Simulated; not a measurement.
Starting structure for a constructed model of the (111) surface of fcc Au, a pseudomorphic layer of Hf in the host's stacking (bottom of the slab: a bare face, its two planes held).

```
CELL_PARAMETERS angstrom
      2.93959     0.00000     0.00000
     -1.46980     2.54576     0.00000
      0.00000     0.00000    31.00000
ATOMIC_POSITIONS crystal
  Au 0.33333 0.66667 0.26211
  Au 0.66667 0.33333 0.33954
  Au 0.00000 0.00000 0.41696
  Au 0.33333 0.66667 0.49439
  Au 0.66667 0.33333 0.57181
  Au 0.00000 0.00000 0.64924
  Hf 0.33333 0.66667 0.73789
```

All values below come from PBE (plane waves to 420 eV, PAW).

Slab: 7 atoms, 14.7 Å thick at the start; k 15x15x1, smearing 0.1 eV, dipole-corrected; 2 atoms held, the rest relaxed; held to the start's symmetry, so lower structures may exist; no spin, no spin-orbit, no U. Held atoms (counted from 1): 1, 2.

Task: Which atoms move most when this structure relaxes, how far, and what energy is gained?

Result: the energy falls by 0.23 eV. In PBE it is, or lies within 0.01 eV a 1x1 cell of, the lowest of the 2 structures of its composition computed so far; larger cells were not tried. Moves over a fifth of the largest (Å, atoms counted from 1):

| atom | Δx | Δy | Δz |
|---|---|---|---|
| Hf7 | 0.00 | 0.00 | -0.29 |
| Au6 | 0.00 | 0.00 | 0.08 |

Path of the relaxation:

```json
[
 {"step": "1", "E − E_final (eV)": "0.235", "largest force component (eV/Å)": "1.096"},
 {"step": "2", "E − E_final (eV)": "0.007", "largest force component (eV/Å)": "0.155"},
 {"step": "3", "E − E_final (eV)": "0.003", "largest force component (eV/Å)": "0.144"},
 {"step": "4", "E − E_final (eV)": "0.000", "largest force component (eV/Å)": "0.011"},
 {"step": "5", "E − E_final (eV)": "0.000", "largest force component (eV/Å)": "0.011"}
]
```
